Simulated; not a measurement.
# Ta2N, thickness series

Consider Ta2N in the anti-CdI2 type structure (space group P-3m1, No. 164; a = 3.0667 Å, c = 4.8845 Å).

Free-standing slabs (3 atom(s) a layer) normal to the stacking axis with 15 Å of vacuum; in-plane cell relaxed.

All numbers come from an electronic-structure code, r2SCAN+rVV10, PAW, cutoff 500 eV, no spin-orbit coupling.

Notes on the quantities. excess energy per area of both faces: slab less bulk energy over the cell's area: twice a surface energy; uncertain by up to 0.2 J/m².

```json
[
 {"variant": "base", "excess energy per area of both faces": "–", "in-plane lattice parameter a": "3.067 Å", "shortest interatomic distance": "2.171 Å", "thickness between the outermost nuclei": "–"},
 {"variant": "1 layer", "excess energy per area of both faces": "7.06 J/m²", "in-plane lattice parameter a": "3.052 Å", "shortest interatomic distance": "2.125 Å", "thickness between the outermost nuclei": "2.38 Å"},
 {"variant": "2 layers", "excess energy per area of both faces": "7.0 J/m²", "in-plane lattice parameter a": "3.013 Å", "shortest interatomic distance": "(withheld)", "thickness between the outermost nuclei": "7.50 Å"},
 {"variant": "3 layers", "excess energy per area of both faces": "6.9 J/m²", "in-plane lattice parameter a": "(withheld)", "shortest interatomic distance": "(withheld)", "thickness between the outermost nuclei": "12.28 Å"},
 {"variant": "4 layers", "excess energy per area of both faces": "7.0 J/m²", "in-plane lattice parameter a": "(withheld)", "shortest interatomic distance": "2.154 Å", "thickness between the outermost nuclei": "17.21 Å"}
]
```

**Question.** Estimate the withheld entries. The values need not change smoothly with thickness, so the rows shown allow only a rough estimate.

**Answer.** 
- 2 layers, shortest interatomic distance: 2.161 Å
- 3 layers, in-plane lattice parameter a: 3.044 Å
- 3 layers, shortest interatomic distance: 2.149 Å
- 4 layers, in-plane lattice parameter a: 3.046 Å

Neither quantity changes steadily with thickness: the 2-layer slab has the smallest in-plane lattice parameter and the largest shortest distance of the four slabs.

The excess energy carries the mismatch between the slab's and the bulk's meshes. Whether these cells are dynamically stable was not tested. The final runs are not spin-polarised. An odd electron count without spin: Ta2N.
